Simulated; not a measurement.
## A computed series for BN: response to strain and stress

The reference is BN in the h-BN type structure (space group P6_3/mmc, No. 194; a = 2.5064 Å, c = 6.6147 Å; layered, stacked along the Cartesian z axis). Axes: x lies along a and z along c of the hexagonal cell.

Strains are applied to the cell and any free atomic positions relax; under stress the whole cell relaxes.

Computed with PBE-D3(BJ), scalar-relativistic without spin-orbit coupling.

Candidates:
(a) uniaxial stress, 8 GPa compression along x
(b) uniaxial strain ε_yy = −0.84 %
(c) strain tensor (xx, yy, zz, yz, xz, xy) = (+0.44, +0.73, −2.27, −0.31, +0.60, −0.15) %

For the base:

The band gap is 4.24 eV.

Q: Order them by band gap, highest first.

A: (b) uniaxial strain ε_yy = −0.84 % (4.24 eV), (a) uniaxial stress, 8 GPa compression along x (4.21 eV), (c) strain tensor (xx, yy, zz, yz, xz, xy) = (+0.44, +0.73, −2.27, −0.31, +0.60, −0.15) % (4.15 eV)

Stability under load was not tested beyond the relaxation.
